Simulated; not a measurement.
Start from TiSi2 (space group Cmcm, No. 63; a = 3.546 Å, b = 13.563 Å, c = 3.580 Å). Axes: x, y, z lie along a, b, c of the conventional cell.

Structures relaxed with PBE, PAW, 420 eV (without spin-orbit coupling).

Base:

Simulated powder pattern, Co Kα, λ = 1.79026 Å (kinematic, ideal powder, no thermal factors, no anomalous dispersion; the 14 strongest lines at most, above 2 %, up to 2θ = 90°):

| 2θ (°) | I/Imax (%) | hkl |
|---|---|---|
| 32.85 | 11 | (021) |
| 37.42 | 9.8 | (130) |
| 46.65 | 18 | (060) |
| 48.00 | 100 | (131) |
| 49.10 | 7.2 | (150) |
| 55.85 | 9.8 | (061) |
| 60.01 | 14 | (002) |
| 60.64 | 14 | (200) |
| 71.49 | 3.2 | (081) |
| 79.27 | 7.6 | (062) |
| 79.82 | 7.4 | (260) |
| 80.39 | 5.5 | (190) |
| 87.04 | 5.5 | (261) |
| 87.60 | 5.6 | (191) |

Now apply this change: strain tensor (xx, yy, zz, yz, xz, xy) = (−0.95, +0.13, −0.62, −0.16, −0.32, −0.31) %; the atoms relax in the strained cell.

### Question
Predict the new powder pattern.

### Answer

Simulated powder pattern, Co Kα, λ = 1.79026 Å (kinematic, ideal powder, no thermal factors, no anomalous dispersion; the 14 strongest lines at most, above 2 %, up to 2θ = 90°):

```json
[
 {"2θ (°)": "32.96", "d (Å)": "3.155", "I/Imax (%)": "21", "hkl": "(0 2 -1)"},
 {"2θ (°)": "33.05", "d (Å)": "3.147", "I/Imax (%)": "21", "hkl": "(021)"},
 {"2θ (°)": "37.52", "d (Å)": "2.783", "I/Imax (%)": "20", "hkl": "(1 -3 0)"},
 {"2θ (°)": "37.75", "d (Å)": "2.767", "I/Imax (%)": "20", "hkl": "(130)"},
 {"2θ (°)": "46.59", "d (Å)": "2.263", "I/Imax (%)": "74", "hkl": "(060)"},
 {"2θ (°)": "48.12", "d (Å)": "2.196", "I/Imax (%)": "100", "hkl": "(-1 3 1)"},
 {"2θ (°)": "48.22", "d (Å)": "2.192", "I/Imax (%)": "99", "hkl": "(1 3 -1)"},
 {"2θ (°)": "48.28", "d (Å)": "2.189", "I/Imax (%)": "99", "hkl": "(1 -3 1)"},
 {"2θ (°)": "48.57", "d (Å)": "2.177", "I/Imax (%)": "97", "hkl": "(131)"},
 {"2θ (°)": "55.81", "d (Å)": "1.913", "I/Imax (%)": "20", "hkl": "(0 6 -1)"},
 {"2θ (°)": "55.99", "d (Å)": "1.907", "I/Imax (%)": "20", "hkl": "(061)"},
 {"2θ (°)": "60.43", "d (Å)": "1.779", "I/Imax (%)": "56", "hkl": "(002)"},
 {"2θ (°)": "61.29", "d (Å)": "1.756", "I/Imax (%)": "54", "hkl": "(200)"},
 {"2θ (°)": "80.64", "d (Å)": "1.383", "I/Imax (%)": "26", "hkl": "(260)"}
]
```

The indices refer to the base's conventional cell; one index is shown for lines that coincide. The space group is now P-1 (No. 2).

No phonon test of stability was made. The final runs are not spin-polarised.
